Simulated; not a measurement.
Run on Sr2H5Rh (I4mm, 8 atoms in the cell): zone-centre phonon calculation.

Computed with LDA (PW92), default PAW files made with PBE (plane waves).

```
Sr2H5Rh
1.0
   -2.68171     2.68171     3.89768
    2.68171    -2.68171     3.89768
    2.68171     2.68171    -3.89768
Sr H Rh
2 5 1
Cartesian
  0.00000   2.68171   1.94393
  2.68171   0.00000   1.94393
 -1.49376   1.49376   3.85301
  1.18794   1.18794  -0.04467
  1.49376  -1.49376   3.85301
  1.49376   1.49376   3.85301
  0.00000   0.00000   1.86699
  0.00000   0.00000   0.05995
```

Reference input (self-consistent single point, DFT, LDA (PW92), plane waves, default PAW files made with PBE): basis.ecutwfc = 420 eV; kpoints.mp_grid.grid = 7 7 7; hamiltonian.xc = lda; hamiltonian.pseudopotentials = {kind: paw} (the program's default PAW files); scf.occupations.method = fixed. This run's input differs from it in these lines:

Input:
```diff
@@ -16,3 +16,3 @@
 basis:
-  ecutwfc: 420.0
+  ecutwfc: 295.0
 kpoints:
@@ -24,6 +24,6 @@
   occupations: { method: fixed }
-output:
-  forces: true
-  eigenvalues: true
-  stress: true
+phonons:
+  method: dfpt
+  dielectric: true
+  rigid_motions: translations
```

Output (repeated stretches shortened):

```
SCF iter   1: F=—  HF=-13250.059308 eV  |F-HF|=—  |Δ(HF+E_count)|=         —  Δρ=1.27e-2  dr2=1.69e-1  ethr=1.77e-3  ⟨swp⟩=5.0  Hψ=20425  notcnv=0  defer=797
all-band conjugate gradients solve this SCF's bands
preconditioner: auto → Resta (q_TF=auto, 2.316 Å⁻¹)
SCF iter   2: F=—  HF=-13250.018925 eV  |F-HF|=—  |Δ(HF+E_count)|=   4.04e-2  Δρ=6.08e-3  dr2=4.67e-2  ethr=4.02e-4  ⟨swp⟩=2.0  Hψ=7355  notcnv=0  defer=1028
   [... lines left out ...]
SCF iter   7: F=—  HF=-13250.007023 eV  |F-HF|=—  |Δ(HF+E_count)|=   4.56e-6  Δρ=1.09e-5  dr2=2.27e-7  ethr=2.23e-8  ⟨swp⟩=2.0  Hψ=5235  notcnv=0  defer=551
SCF iter   8: F=—  HF=-13250.007021 eV  |F-HF|=—  |Δ(HF+E_count)|=   1.57e-6  Δρ=3.42e-6  dr2=2.21e-8  ethr=5.41e-10  ⟨swp⟩=2.5  Hψ=7412  notcnv=0  defer=542
SCF iter   9: F=—  HF=-13250.007021 eV  |F-HF|=—  |Δ(HF+E_count)|=   2.00e-9  Δρ=1.13e-6  dr2=2.49e-9  ethr=5.27e-11  ⟨swp⟩=2.0  Hψ=6011  notcnv=0  defer=542
SCF iter  10: F=-13250.007021 eV  HF=-13250.007021 eV  |F-HF|=0.00e0  |Δ(HF+E_count)|=  3.71e-10  Δρ=1.61e-7  dr2=2.14e-11  ethr=1.00e-12  ⟨swp⟩=14.2  Hψ=39323  notcnv=0
SCF 1 converged in 10 iterations: F = -13250.007021 eV  dr2 = 2.14e-11
DFPT response loops at Γ: preconditioner auto → Resta (q_TF=auto, 2.316 Å⁻¹)  ε∞=9.6 (no band partly filled) …
── the response to a field inside a basis, on 8×8×8 k-points: an SCF that follows is theirs, and a resumed run solves both again ──
Crystal: 8 atoms, lattice volume = 112.122 Å³
Bands: 22, of which v1, the nominal top of the filled ones, is band 21 counted from 1 (20 counted from 0)
k-points: 56 of 512 (time reversal used)
Initial density: handed on by an earlier stage of this run
Initial wavefunctions: pseudopotential atomic-orbital guess (no wavefunctions were taken with the density)
Eigensolver: Dense (56 Hₖ)
   [... lines left out ...]
WARN: field response: ε∞ stands inside a basis, on 8×8×8 points …
Free energy (F): -13250.007021 eV
Fermi energy:    7.334363 eV
   [... lines left out ...]
        113.63      1             3.0314
        117.68      1             0.0000
        122.02      1             0.1545
   [... 18 lines left out ...]
  optical modes at Γ + LO–TO along q̂ = [0.0000, 0.0000, 1.0000]:
      ω (cm⁻¹)  modes    IR ((D/Å)²/amu)
        113.63      2             6.0628
        117.68      1             0.0000
        131.18      2             4.9057
   [... 12 lines left out ...]
```

The first self-consistent calculation converged in 10 iterations; the run's two took 16 together.

Summary of the result:
| Property | Result |
|---|---|
| Free energy E − TS (on the zero of these files) | -13250.0070 eV |
| Top of the valence band (on the code's own zero) | 7.33 eV |
| Gap on the k-point mesh | 0.65 eV |
| Zone-centre frequencies (cm⁻¹; negative means imaginary) | 0, 0, 0, 114, 114, 118, 128, 131, 131, 453, 488, 488, 657, 699, 699, 742, 772, 796, 796, 1137, 1513, 1513, 1769, 1769 |
| ε∞ at this k-point mesh, which may be far from converged in small-gap cells (xx, yy, zz) | 8.30, 8.30, 9.58 |
| Born charges at this mesh (mean of the diagonal, e) | Sr 2.12, Sr 2.12, H -0.35, H -0.35, H -0.35, H -0.35, H -0.69, Rh -2.14 |

The starting cell comes from a database of computed structures (which also holds hypothetical and non-ambient phases and stackings), without a prior relaxation at this level. Its lattice was rescaled by up to half a per cent. The cutoff lies below the one recommended for these files. The frequencies listed for the zone centre hold no LO-TO term.

Cost on one core of a shared machine: roughly 6 min.
